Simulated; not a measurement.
Consider this model of amorphous Si30N41Al.

```
CELL_PARAMETERS angstrom
      9.31844     0.00000     0.00000
      0.00000     9.31844     0.00000
      0.00000     0.00000     9.31844
ATOMIC_POSITIONS crystal
  Si 0.62754 0.41932 0.55491
  Si 0.58473 0.68378 0.09189
  Si 0.85529 0.87117 0.06051
  Si 0.08242 0.55660 0.77392
  Si 0.73477 0.47359 0.28076
  Si 0.57821 0.47019 0.85019
  Si 0.88361 0.11088 0.47015
  Si 0.85498 0.98994 0.77229
  Si 0.32011 0.61482 0.94716
  Si 0.85593 0.55505 0.01268
  Si 0.92085 0.42350 0.53317
  Si 0.11398 0.71224 0.05104
  Si 0.82491 0.31955 0.78161
  Si 0.62177 0.95540 0.56805
  Si 0.48274 0.72216 0.34343
  Si 0.29712 0.30706 0.81626
  Si 0.09772 0.88007 0.61075
  Si 0.06624 0.92651 0.27890
  Si 0.67380 0.69284 0.59975
  Si 0.08130 0.10656 0.01772
  Si 0.83676 0.15230 0.18580
  Si 0.29796 0.13194 0.25281
  Si 0.30156 0.96090 0.88041
  Si 0.54774 0.98972 0.11130
  Si 0.03281 0.37717 0.27838
  Si 0.32849 0.07928 0.60900
  Si 0.56509 0.13187 0.82378
  Si 0.58953 0.19554 0.35033
  Si 0.31361 0.29127 0.46731
  Si 0.15834 0.65949 0.46441
  N  0.49886 0.33346 0.44852
  N  0.57041 0.79585 0.48565
  N  0.73450 0.00817 0.11238
  N  0.97847 0.41602 0.71399
  N  0.18237 0.02392 0.16223
  N  0.48246 0.00077 0.93574
  N  0.75532 0.53906 0.46435
  N  0.23396 0.58178 0.10858
  N  0.75169 0.43769 0.90776
  N  0.96055 0.01703 0.61981
  N  0.50119 0.82218 0.18223
  N  0.76175 0.31500 0.61150
  N  0.96183 0.96300 0.92713
  N  0.24112 0.32363 0.28674
  N  0.26994 0.25836 0.64136
  N  0.95613 0.27831 0.42344
  N  0.00437 0.62027 0.92897
  N  0.71582 0.28623 0.25339
  N  0.22435 0.15139 0.91030
  N  0.97898 0.23702 0.10011
  N  0.56701 0.56627 0.24238
  N  0.73311 0.85356 0.68982
  N  0.05930 0.51213 0.42186
  N  0.24711 0.94642 0.69951
  N  0.58263 0.55005 0.67959
  N  0.47840 0.12572 0.21515
  N  0.25026 0.79212 0.94440
  N  0.50425 0.06296 0.66139
  N  0.75399 0.71619 0.03276
  N  0.10053 0.69210 0.64584
  N  0.89184 0.49642 0.18594
  N  0.33266 0.63024 0.39954
  N  0.48734 0.30478 0.84684
  N  0.25156 0.48828 0.82553
  N  0.99999 0.80310 0.16066
  N  0.12605 0.84331 0.42981
  N  0.30513 0.10229 0.43214
  N  0.69389 0.07739 0.45201
  N  0.92802 0.03631 0.31075
  N  0.75313 0.14008 0.82260
  N  0.49920 0.59775 0.95510
  Al 0.33849 0.50088 0.24916
```

Methods: PBE, scalar-relativistic without spin-orbit coupling; r2SCAN, scalar-relativistic without spin-orbit coupling; HSE06, scalar-relativistic without spin-orbit coupling. Neutral PBE cell, which sets geometry, pressure and energy: sampling: a 2×2×2 Γ-centred mesh; Fermi-Dirac width 0.02 eV; no spin polarisation. Exact exchange is cut at the faces of this 9 Å cell, which leaves hybrid gaps a finite-size error.

Preparation: random packing, a CHGNet melt and quench, and a DFT relaxation. N atoms were pushed apart during the dynamics, to hinder bonds among them. The hot cell started wider than the set density and was brought back towards it in steps. It is the lowest in DFT energy of 2 quenches. It is a model cell: composition and starting density were chosen by hand, and all elements were melted together. No dispersion term was used. The simulated quench is rapid and tends to freeze in more defects than a deposited or slowly cooled glass has. One small periodic cell is one sample of the glass; other quenches scatter about these values. The volume was held where the preparation left it.

### Question
Give the pressure, the energy against reference phases and the spacing of the highest filled and lowest empty levels.

### Answer

```json
{
 "Pressure on a 2×2×2 Γ-centred mesh": "0.23 GPa",
 "Largest force and stress component on that mesh (the relaxation ran on the zone centre alone)": "0.08 eV/Å and 5.0 GPa",
 "Energy relative to beta Si3N4 + wurtzite AlN (lowest mix at this level among the phases computed, not always the ambient ones)": "0.328 eV/atom",
 "Level gap on a 2×2×2 Γ-centred mesh (PBE)": "2.32 eV",
 "Level gap at the zone centre (PBE)": "2.33 eV",
 "Level gap at the zone centre (r2SCAN)": "2.75 eV",
 "Level gap at the zone centre (HSE06)": "3.67 eV",
 "Distance between the nearest levels spread over more than a fifth of the atoms or a third of the atoms of their main element (six at least) (PBE, zone centre)": "2.71 eV"
}
```

### Question
At PBE and the zone centre, how localised are the states just below and above the Fermi level (participation number: the atoms over which a state spreads)?

### Answer
The highest filled state is spread over 9.1 atoms' worth, largest on N69, with weights by element (charge in smoothed Voronoi cells) N 0.89, Si 0.11, Al 0.00. The lowest empty state is spread over 16.9 atoms' worth, largest on Si19, with weights by element (charge in smoothed Voronoi cells) Si 0.50, N 0.49, Al 0.01.

At PBE the levels at the filled edge of the gap are localised (band-tail or defect states), and the nearest spread-out levels lie 2.7 eV apart at the zone centre.

Cut-offs for bonds: Si-Si 2.60 Å, Si-N 2.26 Å, Si-Al 2.55 Å, N-N 1.70 Å, N-Al 2.30 Å, Al-Al 2.66 Å. Two cations that share two anions don't count as bonded, nor two that share one unless they lie closer than Si-Si 2.38 Å, Si-Al 2.48 Å, Al-Al 2.59 Å.

Added carriers, by PBE, scalar-relativistic without spin-orbit coupling on the zone centre alone. Charged cells keep the cell fixed and stand in a uniform background, with no image correction, at a width of 0.01 eV; where the count is odd the moment is locked at 1 μB, unless the neutral cell bore moments. Each starts from the undistorted neutral geometry alone. PBE's self-interaction favours spread-out carriers, so it can miss traps that a hybrid finds.

### Question
What happens at PBE when the cell takes an extra electron and the atoms relax?

### Answer
Relaxation lowers the charged cell by 0.70 eV. The largest moves are N52 0.30 Å, Si19 0.28 Å, N37 0.25 Å, N32 0.14 Å. The level that holds the added charge spreads over 4.7 atoms' worth, most on Si19 (weight 0.42): a localised (trapped) carrier, which neighbours of that atom can share. Bonds broken: Si19-N37. Made neutral again at that geometry, the cell lies +0.90 eV from the neutral start (a closed shell was imposed there, with levels 0.49 eV apart, so this is an upper bound).

### Question
What happens at PBE when the cell takes a hole and the atoms relax?

### Answer
Relaxation lowers the charged cell by 0.20 eV. The largest moves are N42 0.27 Å, Si11 0.20 Å, N37 0.18 Å, Si19 0.13 Å. The level that was emptied spreads over 4.4 atoms' worth, most on N42 (weight 0.40): a localised (trapped) carrier, which neighbours of that atom can share. Bonds broken: Si11-N42, Si19-N37. Made neutral again at that geometry, the cell lies +0.73 eV from the neutral start.
